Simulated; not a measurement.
**(AlAs)6/(ZnSe)6 zinc blende (110) superlattice on AlAs**

A (110) superlattice of 6 layers of AlAs and 6 of ZnSe (both in the zinc blende type), in-plane lattice that of AlAs; the cell holds Al6As6Zn6Se6. Offsets are the edge of ZnSe less that of AlAs.

Methods: PBE (plane waves to 420 eV, PAW); HSE06 (plane waves to 420 eV, PAW). Geometries and values that name no level are of the first. No spin–orbit coupling; PBE gaps are too small against experiment. Its k-point mesh 6×4×1, Fermi–Dirac width 0.01 eV. HSE06 ran on meshes of its own (5×4×5); its edges and gaps are taken over the mesh and over extra points off it, mostly where PBE has its edges.

* **period**: 24.31 Å
* **in-plane lattice vector**: 4.051 Å
* **PBE gap of the superlattice over the mesh and listed points off it**: 1.15 eV
* **valence offset, ZnSe less AlAs (PBE)**: -0.46 eV
* **conduction offset, ZnSe less AlAs (PBE)**: -0.81 eV
* **alignment (PBE)**: type II (staggered)
* **valence offset, ZnSe less AlAs (HSE06 edges on the PBE line-up)**: -0.66 eV
* **conduction offset, ZnSe less AlAs (HSE06 edges on the PBE line-up)**: -0.53 eV
* **alignment (HSE06 edges on the PBE line-up)**: type II (staggered)

```xyz
24
Lattice="4.0512 0.0000 0.0000 0.0000 5.7272 0.0000 0.0000 0.0000 24.3148" Properties=species:S:1:pos:R:3 pbc="T T T"
Al     0.0000    -0.0222     0.0328
As     2.0256     1.3762    -0.0048
Al     2.0256     2.7784     2.0250
As     0.0000     4.2126     2.0091
Al     0.0000    -0.0779     4.0366
As     2.0256     1.3544     4.0548
Al     2.0256     2.7857     6.0796
As     0.0000     4.2180     6.0614
Al     0.0000    -0.0851     8.0912
As     2.0256     1.3490     8.1070
Al     2.0256     2.8414    10.0833
As     0.0000     4.2398    10.1210
Zn     0.0000    -0.0140    12.0638
Se     2.0256     1.4850    12.1486
Zn     2.0256     2.9635    14.1744
Se     0.0000     4.3881    14.1794
Zn     0.0000     0.0840    16.2100
Se     2.0256     1.5168    16.1921
Zn     2.0256     2.9476    18.2210
Se     0.0000     4.3804    18.2389
Zn     0.0000     0.0999    20.2566
Se     2.0256     1.5245    20.2515
Zn     2.0256     2.8496    22.3672
Se     0.0000     4.3486    22.2824
```
